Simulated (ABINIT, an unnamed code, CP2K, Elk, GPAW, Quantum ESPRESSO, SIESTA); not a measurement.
# Na₂S (Fm-3m, 3 atoms in the cell) computed with different codes at matched settings

Self-consistent single point.

```
Na2S
1.0
    0.00000     3.33213     3.33213
    3.33213     0.00000     3.33213
    3.33213     3.33213     0.00000
Na S
2 1
Direct
  0.25000   0.25000   0.25000
  0.75000   0.75000   0.75000
  0.00000   0.00000   0.00000
```

Shared settings, as the unnamed code writes them: kpoints.mp_grid.grid = 6 6 6; scf.occupations.method = fermi_dirac; scf.occupations.width = 0.02 eV. Potentials and cutoffs stand in the table.

| code | model | pressure (GPa) | gap on the mesh (eV) | cutoff |
|---|---|---|---|---|
| unnamed code | LDA (PW92), default PAW files made with PBE | -3.27 | 2.074 | default |
| Elk | LDA (PW92), all-electron FP-LAPW, Elk's shipped species files, APW+lo basis with extra local orbitals | – | 2.075 | rgkmax 8 |
| CP2K | LDA (Pade form), GPW, DZVP-MOLOPT-SR-GTH basis, GTH-PADE potentials (GTH_POTENTIALS) | -3.15 | 1.998 | grid 950 Ry |
| GPAW | LDA (Perdew-Wang 92), GPAW PAW datasets LDA (gpaw-data 1.0.1) | -3.20 | 2.073 | 800 eV |
| ABINIT | LDA (PW92), norm-conserving pseudopotentials (PseudoDojo nc-sr-04 LDA standard) | -3.26 | 2.072 | 44 Ha |
| Quantum ESPRESSO | LDA (PZ), GBRV 1.5 ultrasoft (LDA) pseudopotentials | -3.19 | 2.072 | 40 Ry |
| SIESTA | LDA PW92, numerical atomic orbitals DZP, PseudoDojo LDA standard norm-conserving potentials (rewritten from UPF to PSML) | -4.16 | 2.058 | grid 400 Ry |

A dash marks a value that a program does not give, or that is left out as unsure.

Gaps are read on the mesh.

The spread over the programs that give each value: pressure within 1.01 GPa; gap on the mesh within 0.077 eV.

CP2K and SIESTA use small atom-centred bases, whose incompleteness enters pressures, forces and empty levels differently from a plane-wave cutoff. Elk treats all electrons, but the usual bases taken here (sphere radii, linearisation, local orbitals, empty states) were not tested for convergence, so the values are no reference for the others. The unnamed code's pressure is given at a fixed set of plane waves, as the other plane-wave codes print theirs. The same LDA comes in different parametrisations, which differ slightly.

The starting cell has typed, rounded lattice constants, without a prior relaxation at this level. Its lattice was rescaled by a random factor within 2.5 % of one.

Keys are those of the unnamed code.
